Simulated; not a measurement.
Start from Sr$_{3}$SbN in the anti-perovskite structure (space group Pm-3m, No. 221; a = 5.131 Å; a cell from a computed database, its experimental status unchecked). Axes: x, y, z lie along the cube axes.

It is then changed as follows: biaxial strain −0.96 %, plane normal [001], relaxed out of plane (Cartesian); in-plane vectors clamped, the third vector and the atoms free.

Levels (PAW): PBEsol (420 eV, scalar-relativistic without spin-orbit coupling); r2SCAN (500 eV, without spin-orbit coupling); HSE06 (420 eV, no spin-orbit coupling).

At the geometry relaxed with PBEsol, these levels gave the following band gaps, in shuffled order: (a) 0.85 eV, (b) 0.42 eV, (c) 0.10 eV.

Task: Match each gap to its level.

Result: (a) HSE06; (b) r2SCAN; (c) PBEsol.

Single points use the geometry relaxed with PBEsol. With Sb present, leaving out spin-orbit coupling can change the band edges. No phonon test of stability was made. A zero or small gap of Sr3SbN can be the functional's error rather than a property of the material.
